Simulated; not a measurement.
Take ZnSe in the zinc blende structure (space group F-43m, No. 216; a = 5.665 Å) as the base.

Computed with r2SCAN (PAW; 500 eV plane waves; spin-orbit coupling left out).

Base values:

* **Gap character**: direct at Γ

One thing is altered: hole doping at 1.0×10^21 cm⁻³ (0.0455 per cell), with a uniform compensating background at fixed cell and a 300 K Fermi–Dirac width.

Question: Predict the new Fermi level from band edge and gap character.

Answer: The Fermi level relative to the doped band's edge (positive inside the band; to 0.05 eV) comes out as +0.20 eV; the gap character is still direct at Γ.

Charged cell with a jellium background: band edges are those of the host's band count, energies are not comparable with the neutral cell, and many-body gap narrowing is missing. No symmetry-breaking start was tried, so stability is untested.
